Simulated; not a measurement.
# A computed series for MgS: response to strain

Base system: MgS in the rock salt structure (space group Fm-3m, No. 225).

```yaml
crystal:
  lattice:
    - [0.00000, 2.61481, 2.61481]
    - [2.61481, 0.00000, 2.61481]
    - [2.61481, 2.61481, 0.00000]
  atoms:
    - { symbol: S, position: [0.00000, 0.00000, 0.00000] }
    - { symbol: Mg, position: [0.50000, 0.50000, 0.50000] }
```

Cartesian axes are those of the cell as printed.

Strains are applied to the cell and any free atomic positions relax; under biaxial strain the out-of-plane vector relaxes too.

The values are results of PBE (plane waves to 420 eV, PAW, spin-orbit coupling left out), earlier PAW set, not measurements.

| change | smallest direct gap | volume per atom | band gap | electron mass |
|---|---|---|---|---|
| base | 3.60 eV | 17.88 Å³ | 2.76 eV | 0.52 mₑ along k, 0.29 mₑ across (at X) |
| biaxial strain −4.53 %, plane normal [001], relaxed out of plane | 3.93 eV | 16.78 Å³ | 2.63 eV | 0.50 mₑ along k, 0.31 mₑ across (at X) |
| biaxial strain −2.20 %, plane normal [001], relaxed out of plane | 3.75 eV | 17.34 Å³ | 2.67 eV | 0.51 mₑ along k, 0.30 mₑ across (at X) |
| biaxial strain +3.66 %, plane normal [001], relaxed out of plane | 3.14 eV | 18.82 Å³ | 2.43 eV | 0.46 mₑ along k, 0.31 mₑ across (at X) |
| isotropic strain −4.33 % | 4.72 eV | 15.65 Å³ | 3.03 eV | 0.55 mₑ along k, 0.30 mₑ across (at X) |
| isotropic strain +2.22 % | 3.12 eV | 19.10 Å³ | 2.61 eV | 0.52 mₑ along k, 0.29 mₑ across (at X) |
| uniaxial strain ε_yy = −1.25 % | 3.68 eV | 17.65 Å³ | 2.72 eV | 0.51 mₑ along k, 0.30 mₑ across (at X) |
| uniaxial strain ε_zz = +1.04 % | 3.49 eV | 18.06 Å³ | 2.69 eV | 0.52 mₑ along k, 0.29 mₑ across (at X) |
| tensor shear ε_xz = +0.49 % | 3.56 eV | 17.88 Å³ | 2.71 eV | – |
| tensor shear ε_xy = +2.92 % | 3.28 eV | 17.86 Å³ | 2.36 eV | – |

Effective masses come from finite differences of ±0.01 Å⁻¹. Along k means along the line from Γ to the band edge. Stability against distortions was not tested.

The program is a code for electronic structure.
